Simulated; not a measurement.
A 63-atom cell of Ge vacancy + Ge vacancy + Sn interstitial in germanium, charge 0, off equilibrium (a step of a relaxation). Method: PBE, PAW (plane waves to 420 eV). 2×2×2 shifted k-points, no spin polarisation. The relaxation began from host sites, with small random moves.

```
63
Lattice="11.520 0.000 0.000 0.000 11.520 0.000 0.000 0.000 11.520" Properties=species:S:1:pos:R:3 pbc="T T T"
Ge     0.047     2.914     2.897
Ge     1.441     4.312     4.323
Ge     2.897    -0.045     2.915
Ge     2.934     2.859    -0.016
Ge     4.316     1.440     4.312
Ge     4.324     4.317     1.433
Ge    -0.005    -0.007     5.756
Ge    -0.008     2.880     8.643
Ge     1.433     1.439     7.205
Ge     1.444     4.315    10.074
Ge     2.871    -0.001     8.640
Ge     2.880     2.871     5.758
Ge     4.322     1.437    10.072
Ge     4.320     4.315     7.192
Ge    -0.004     5.755     0.006
Ge    -0.001     8.646     2.874
Ge     1.432     7.205     1.441
Ge     1.438    10.078     4.312
Ge     2.878     5.767     2.885
Ge     2.873     8.646     0.001
Ge     4.313     7.206     4.322
Ge     4.318    10.071     1.442
Ge    -0.004     5.762     5.752
Ge     0.000     8.632     8.644
Ge     1.436     7.208     7.197
Ge     1.485    10.110    10.107
Ge     2.872     5.760     8.636
Ge     2.880     8.631     5.762
Ge     4.318     7.192    10.083
Ge     4.320    10.071     7.200
Ge     5.760     0.009     0.001
Ge     5.759     2.881     2.889
Ge     7.204     1.439     1.448
Ge     7.198     4.313     4.315
Ge     8.631    -0.002     2.879
Ge     8.634     2.886    -0.004
Ge    10.088     1.443     4.317
Ge    10.076     4.328     1.440
Ge     5.752     0.003     5.762
Ge     5.766     2.876     8.636
Ge     7.203     1.431     7.201
Ge     7.203     4.312    10.084
Ge     8.634     0.005     8.644
Ge     8.638     2.874     5.766
Ge    10.132     1.430    10.108
Ge    10.078     4.329     7.199
Ge     5.766     5.755     0.004
Ge     5.760     8.645     2.888
Ge     7.196     7.206     1.446
Ge     7.207    10.078     4.325
Ge     8.640     5.768     2.884
Ge     8.646     8.639     0.006
Ge    10.072     7.196     4.321
Ge    10.107    10.036     1.471
Ge     5.755     5.761     5.753
Ge     5.751     8.641     8.642
Ge     7.195     7.194     7.204
Ge     7.197    10.073    10.085
Ge     8.636     5.762     8.648
Ge     8.637     8.641     5.752
Ge    10.086     7.206    10.076
Ge    10.075    10.087     7.201
Sn     0.732     0.678     0.679
```

Task: Which atoms (counted from 1) feel the largest forces, and how much energy is released by the end of this relaxation?

Result: 
| atom | Fx | Fy | Fz | size (eV/Å) |
|---|---|---|---|---|
| Ge1 | -0.44 | -0.78 | -0.72 | 1.15 |
| Ge54 | 0.14 | 0.93 | -0.25 | 0.97 |
| Ge4 | -0.88 | -0.24 | 0.06 | 0.91 |
| Ge3 | -0.41 | 0.21 | -0.66 | 0.80 |
| Ge26 | -0.47 | 0.28 | 0.32 | 0.63 |
| Ge45 | 0.21 | -0.08 | 0.50 | 0.55 |
Relaxation lowers the energy by 0.54 eV.
